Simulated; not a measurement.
Structures of equal composition on the (100) surface of germanium: 1 pair of surface atoms bonded, Si on one of 2 surface atoms, H on every dangling bond; 1 pair of surface atoms bonded, Si on one of 2 atoms of the third shell, H on every dangling bond; 1 pair of surface atoms bonded, Si on one of 2 atoms under the surface, H on every dangling bond. The slabs share one bottom face, and each structure is named by its start. These are constructed structures in small cells; real faces may alloy, dewet or reconstruct in larger ones, and not all known structures of the face are among them. Slabs of about 17 Å with all that they carry, Fermi-Dirac smearing of 0.025 eV. Bottom of the slabs: built like the top, H on every dangling bond, free. Relaxed from the named starts with such symmetry as they have, on meshes of like density; energies extrapolated to zero smearing; no spin-orbit coupling, no U. Spin-polarised runs, if any, are marked in brackets, and their order is one that fits the cell; the others ran without spin. Where a second, spin-polarised start was run, the lower counts.

Level of theory: PBE (plane waves to 420 eV, PAW).

Task: Rank these by energy per 1x1 cell (lowest first), as PBE gives it.

Result: 1 pair of surface atoms bonded, Si on one of 2 surface atoms, H on every dangling bond (0.000 eV), 1 pair of surface atoms bonded, Si on one of 2 atoms under the surface, H on every dangling bond (0.067 eV), 1 pair of surface atoms bonded, Si on one of 2 atoms of the third shell, H on every dangling bond (0.096 eV)
